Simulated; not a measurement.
Consider a periodic stack without vacuum, zinc-blende CuI (0 0 1) on cubic CsPbBr3 (0 0 1) (film strained to the substrate, started from cuts of the bulks and a machine-learned relaxation; slabs Cs3Br7Pb2 and Cu8I8, which can lie off the formulas): substrate slab Cs3Br7Pb2, film Cu8I8, surface cells [[0, 1], [-1, 0]] and [[0, -1], [2, 1]], film strained by -1.3 and -1.3 %, outermost planes BrCs/BrCs and I/Cu as cut, which need not be the usual terminations and can put a slab off its formula. Its start:

```yaml
crystal:
  lattice:
    - [6.00000, 0.00000, -0.03666]
    - [0.00000, 6.00000, 0.01379]
    - [-0.17173, -2.43447, 28.84021]
  atoms:
    - { symbol: Cs, position: [0.03592, 0.07161, 0.06373] }
    - { symbol: Br, position: [0.53930, 0.40068, 0.03275] }
    - { symbol: Cs, position: [0.00292, 0.10424, 0.26986] }
    - { symbol: Pb, position: [0.52605, 0.55734, 0.14961] }
    - { symbol: Br, position: [0.02580, 0.59707, 0.13631] }
    - { symbol: Br, position: [0.53506, 0.05481, 0.14398] }
    - { symbol: Br, position: [0.52143, 0.59573, 0.25039] }
    - { symbol: Cs, position: [0.12976, 0.11731, 0.47291] }
    - { symbol: Pb, position: [0.53777, 0.63598, 0.36527] }
    - { symbol: Br, position: [0.03345, 0.64431, 0.34698] }
    - { symbol: Br, position: [0.49383, 0.13301, 0.34952] }
    - { symbol: Br, position: [0.62211, 0.71739, 0.46197] }
    - { symbol: Cu, position: [0.55703, 0.15815, 0.73975] }
    - { symbol: Cu, position: [0.05487, 0.65677, 0.73960] }
    - { symbol: Cu, position: [0.04329, 0.12003, 0.63325] }
    - { symbol: Cu, position: [0.54695, 0.61535, 0.63315] }
    - { symbol: Cu, position: [0.60020, 0.25664, 0.95626] }
    - { symbol: Cu, position: [0.02595, 0.69175, 0.94251] }
    - { symbol: Cu, position: [0.06720, 0.19730, 0.84735] }
    - { symbol: Cu, position: [0.55966, 0.69658, 0.84664] }
    - { symbol: I, position: [0.29848, 0.38270, 0.68894] }
    - { symbol: I, position: [0.79756, 0.88233, 0.68882] }
    - { symbol: I, position: [0.76504, 0.32044, 0.58273] }
    - { symbol: I, position: [0.26368, 0.82004, 0.58466] }
    - { symbol: I, position: [0.32154, 0.46262, 0.90225] }
    - { symbol: I, position: [0.80826, 0.97446, 0.90253] }
    - { symbol: I, position: [0.81099, 0.42657, 0.79548] }
    - { symbol: I, position: [0.30926, 0.92628, 0.79480] }
```

The start was prepared with a machine-learned potential, and the result is one local minimum, with the in-plane cell held and forces under 0.04 eV/Å; the film can end far from its bulk form.

Computed with PBE (plane waves to 420 eV, PAW). Scalar-relativistic, without spin–orbit coupling; the runs are not spin-polarised. Its k-point mesh 4×4×1, Fermi–Dirac width 0.05 eV.

Q: Predict the relaxed interface.

A: The interface area is 36.0 Å². The period comes out as 28.80 Å, the heights between the nearest atoms of the two slabs at the two interfaces comes out as 2.70 and 2.16 Å and the Cs–I contacts across the interfaces within 1.22 times the sum of covalent radii is 4, mean 4.04 Å. The Br–Cu contacts across the interfaces within 1.22 times the sum of covalent radii is 1, mean 2.31 Å, and the two interfaces are unlike.
